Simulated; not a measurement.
Fe on the Mg site in rock-salt MgO (start: the Mg site; 64-site cell, 2×2×2 shifted sampling), O-rich (Δμ(Mg) = -5.37 eV, Δμ(Fe) = -2.97 eV, bounded by Fe2O3 (R-3c); only phases computed here count, gases as isolated molecules at 0 K). These are PBE, PAW (plane waves to 420 eV) values and carry that method's errors. In charge state 0 (moment 4.0 μB) the formation energy is 1.66 eV. The crystal has 5.20 × 10^22 Mg sites per cm³.

Task: Estimate the equilibrium concentration at 900 K in the dilute limit, leaving out vibrational entropy and degeneracy.

Result: kT = 0.0776 eV; c = N exp(−E_f / kT) = 5.20 × 10^22 × exp(−21.4) ≈ 3 × 10^13 cm^-3. An error of 0.2 eV in E_f moves this by a factor of 13.
